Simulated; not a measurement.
# Effect of strain tensor (xx, yy, zz, yz, xz, xy) = (−0.16, +1.43, +0.85, −0.27, +0.11, −0.07) % on ScF3

Consider ScF3 in the ReO3 type structure (space group Pm-3m, No. 221; a = 4.020 Å). Axes: x, y, z lie along the cube axes.

The change: strain tensor (xx, yy, zz, yz, xz, xy) = (−0.16, +1.43, +0.85, −0.27, +0.11, −0.07) %, atoms relaxed at fixed cell.

Computed with DFT with PBEsol, PAW potentials and a 420 eV plane-wave cutoff, no spin-orbit coupling. Settings: 8×8×8 k-points, 0.05 eV Fermi–Dirac smearing.

```csv
quantity,base,changed,shift
volume per atom,16.25 Å³,16.59 Å³,+0.346 Å³
space group,Pm-3m (No. 221),P-1 (No. 2),–
shortest interatomic distance,2.010 Å,2.007 Å,-0.003 Å
energy relative to the base (free energy F),0 meV/atom,+3.6 meV/atom,+3.6 meV/atom
"pressure (mean of the normal stresses, compression positive)",-0.01 GPa,-1.91 GPa,-1.90 GPa
band gap,6.26 eV,6.11 eV,-0.159 eV
gap character,–,"indirect, R → Γ",–
smallest direct gap,6.79 eV,6.61 eV,-0.18 eV
"stress (xx, yy, zz, yz, xz, xy; compression positive)",–,"(-0.01, -3.46, -2.26, 0.11, -0.04, 0.03) GPa",–
```

Cost of the whole job for the changed cell (relaxation, final SCF and bands): roughly 50 core-seconds.

No phonon test of stability was made. The base started in R32 and relaxed to Pm-3m at this level. The final runs are not spin-polarised. k-point labels follow each cell's own Brillouin zone.
